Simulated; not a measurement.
Pressure series in ZnCu2SnS4

The reference is ZnCu2SnS4 (space group I-4, No. 82; a = 5.414 Å, c = 10.823 Å).

Cell and atoms are relaxed at each pressure.

Level of theory: r2SCAN, PAW, 500 eV (without spin-orbit coupling), earlier PAW set.

Notes on the quantities. enthalpy: H = E + PV relative to the base's energy.

| change | enthalpy | band gap | lattice parameter a |
|---|---|---|---|
| base | – | 0.47 eV | 541.4 pm |
| pressure 0.3 GPa | +0.04 eV/atom | 0.49 eV | 540.7 pm |
| pressure 0.7 GPa | +0.09 eV/atom | 0.50 eV | 539.8 pm |
| pressure 1.5 GPa | +0.18 eV/atom | 0.53 eV | 538.0 pm |
| pressure 3 GPa | +0.36 eV/atom | 0.58 eV | 534.9 pm |
| pressure 5 GPa | +0.60 eV/atom | 0.65 eV | 531.1 pm |
| pressure 7.5 GPa | +0.89 eV/atom | 0.73 eV | 526.9 pm |

Load acts through the strain it causes; cell and atoms are relaxed under it. Stability against distortions was not tested. No other phases were tried under pressure. All final runs are without spin polarisation.
